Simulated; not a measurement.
A run: AgCl with a change (biaxial strain +0.50 %, plane normal [001], relaxed out of plane); PBE (plane waves to 420 eV, PAW, no spin-orbit coupling).

Input:

Input:
```yaml
crystal:
  lattice:
    - [3.9877640672, 0, 0]
    - [0, 3.9877640672, 0]
    - [1.9938820336, -1.9938820336, 2.7987319166]
  atoms:
    - { symbol: Ag, position: [0, 0, 0] }
    - { symbol: Cl, position: [0.5, 0.5, 0] }
basis: { ecutwfc: 420, ecutrho_ratio: 4, xc_grid: 2, fft_grid_basis: typed }
kpoints: { mp_grid: { grid: [10, 10, 10] } }
hamiltonian:
  xc: pbe
  dispersion: none
  pseudopotentials: { kind: paw }
scf: { occupations: { method: fermi_dirac, width: 0.05 } }
relax: { f_tol: 0.005, max_steps: 50, cell: { stress_tol: 0.01, fix: [a, b, gamma] } }
output: { forces: true, stress: true }
checkpoint: { write: state.ck, write_every: 1000 }
```

Output (explanatory and most iteration lines left out):

```
Relaxation: its limit of steps is 50 (relax.max_steps)
Pseudopotential: Ag, paw, valence charge 19
Pseudopotential: Cl, paw, valence charge 7
Crystal: 2 atoms, lattice volume = 44.506 Å³
Basis set: ecut = 420 eV, 893 PW (Γ), exchange–correlation on 54×54×54 points (8 copies of the dense FFT grid, shifted against one another)
Bands: 17, of which v1, the nominal top of the filled ones, is band 13 counted from 1 (12 counted from 0)
Symmetry: 16 space group operations
Space group: I4/mmm (ITA 139), of the structure as read, at distance tolerance 3.5e-5 Å
k-points: 102 of 1000
Functional: x = pbe(κ = 0.804, μ = 0.2195149727645171), c = pbe(β = 0.06672455060314922)
SCF iter   1: F=—  HF=-8670.897437 eV  |F-HF|=—  |Δ(HF+E_count)|=         —  Δρ=3.90e-4  dr2=3.09e-5  ethr=1.77e-3  ⟨swp⟩=5.7  Hψ=8278  notcnv=0
SCF iter   2: F=—  HF=-8670.898188 eV  |F-HF|=—  |Δ(HF+E_count)|=   7.51e-4  Δρ=1.88e-4  dr2=8.92e-6  ethr=1.19e-7  ⟨swp⟩=3.0  Hψ=4653  notcnv=0
SCF 1 converged in 6 iterations: F = -8670.898209 eV  dr2 = 1.36e-10
relax step   1: F+E_penalty+E_count = -8670.89820940 eV  Δ(F+E_penalty+E_count) = +0.000e0 eV  max|allowed force component| = 4.930e-31 eV/Å  Δτ_max = 0.0000 Å  P = -0.302 GPa  Ω = 44.506 Å³  fix = [a, b, gamma]  reactions: a -0.336, b -0.336 GPa  (6 SCF iters, dr2 threshold 1.00e-7 eV, accepted)
[... steps on the carried basis left out ...]
relax step   3: F+E_penalty+E_count = -8670.89839579 eV  Δ(F+E_penalty+E_count) = -6.903e-5 eV  max|allowed force component| = 6.311e-30 eV/Å  Δτ_max = 0.0000 Å  P = -0.115 GPa  Ω = 44.309 Å³  energy of the carried Pulay correction = +4.394e-5 eV  fix = [a, b, gamma]  reactions: a -0.174, b -0.174 GPa  (4 SCF iters, dr2 threshold 4.27e-8 eV, accepted)
Crystal: 2 atoms, lattice volume = 44.309 Å³
SCF iter   1: F=—  HF=-8670.898343 eV  |F-HF|=—  |Δ(HF+E_count)|=         —  Δρ=1.35e-5  dr2=3.78e-8  ethr=3.69e-8  ⟨swp⟩=3.0  Hψ=12968  notcnv=0
SCF iter   2: F=—  HF=-8670.898351 eV  |F-HF|=—  |Δ(HF+E_count)|=   8.05e-6  Δρ=7.39e-6  dr2=1.05e-8  ethr=1.45e-10  ⟨swp⟩=2.0  Hψ=2649  notcnv=0
SCF 4 converged in 6 iterations: F = -8670.898351 eV  dr2 = 1.01e-13
SCF converged after 6 iterations
Free energy (F): -8670.898351 eV
Internal energy: -8670.898350 eV  (E = F + TS)
E sigma→0 (E₀):  -8670.898350 eV
Entropy (-TS):   -0.000001 eV (-0.001 meV/atom)
Fermi energy:    8.025618 eV
--- Forces (eV/Å), atoms counted from 1 ---
  atom   1  Ag    -0.00000000    -0.00000000     0.00000000
  atom   2  Cl     0.00000000     0.00000000     0.00000000
--- Stress (GPa, compression-positive) ---
       -0.173193       0.000000       0.000000
        0.000000      -0.173193       0.000000
        0.000000       0.000000       0.004654
  P = ⅓ Tr σ = -0.1139 GPa (-1.139 kbar)
--- Relaxed structure (3 steps of the walk, 3 accepted, 1 SCFs on fresh bases) ---
  cell:  # Å, volume = 44.3093 Å³
    - [3.9877640672, 0.0, 0.0]
    - [0.0, 3.9877640672, 0.0]
    - [1.9938820336, -1.9938820336, 2.7863495925353443]
  atoms:
    - { symbol: Ag, position: [1.7535660707275487e-46, -2.2305634950546116e-47, 0.0] }
    - { symbol: Cl, position: [0.49999999999999994, 0.49999999999999994, 0.0] }
```

No phonon test of stability was made. The cell was made from AgCl in the rock salt structure (space group Fm-3m, No. 225) by this change: biaxial strain +0.50 %, plane normal [001], relaxed out of plane.
